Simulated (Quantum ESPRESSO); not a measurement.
Density of states of Tc (P1, 4 atoms in the cell).

```
CELL_PARAMETERS angstrom
      2.73936     0.00000     0.00000
     -1.36968     2.37236     0.00000
      0.00000     0.00000     8.76968
ATOMIC_POSITIONS crystal
  Tc 0.96246 0.02253 0.00582
  Tc 0.99734 0.98906 0.50477
  Tc 0.34964 0.68841 0.24719
  Tc 0.69056 0.30000 0.74222
```

Level of theory: LDA (PZ), GBRV 1.5 ultrasoft (LDA) pseudopotentials (plane waves; Quantum ESPRESSO).

SCF settings: ecutwfc = 40 Ry; ecutrho = 320 Ry; occupations = smearing; smearing = cold; degauss = 0.0147 Ry; potentials = {Tc: tc_lda_v1.uspp.F.UPF}; K_POINTS = automatic 8 8 3 0 0 0; conv_thr = 1e-09 Ry; mixing_beta = 0.7. Keys of the DOS step: nscf.calculation = nscf; nscf.verbosity = high; nscf.nbnd = 38; nscf.startingwfc = random; nscf.diago_thr_init = 1e-06; nscf.diagonalization = cg; nscf.K_POINTS = automatic 12 12 5 0 0 0; dos.x.fildos = dos.dat; dos.x.Emin = -15 eV; dos.x.Emax = 30 eV; dos.x.DeltaE = 0.05 eV; dos.x.ngauss = 0; dos.x.degauss = 0.02205 Ry.

The starting cell comes from a database of computed structures (which also holds hypothetical and non-ambient phases and stackings), without a prior relaxation at this level. Its atoms were displaced at random from the sites of space group no. 194. Spin polarisation is off.

Total DOS (both spins), as means of the tabulated values in each energy bin; the zero is the program's Fermi level or highest filled level, and the curve is cut to this window:

(E (eV), states/eV/cell): (-7.80, 0.01); (-7.40, 0.07); (-7.00, 0.16); (-6.60, 0.28); (-6.20, 0.35); (-5.80, 1.11); (-5.40, 3.34); (-5.00, 5.10); (-4.60, 5.96); (-4.20, 5.27); (-3.80, 4.37); (-3.40, 3.72); (-3.00, 4.22); (-2.60, 4.80); (-2.20, 5.34); (-1.80, 5.60); (-1.40, 5.81); (-1.00, 5.59); (-0.60, 5.05); (-0.20, 3.88); (0.20, 3.50); (0.60, 3.61); (1.00, 3.97); (1.40, 3.81)

Around zero the curve holds about 3.5 states/eV/cell.
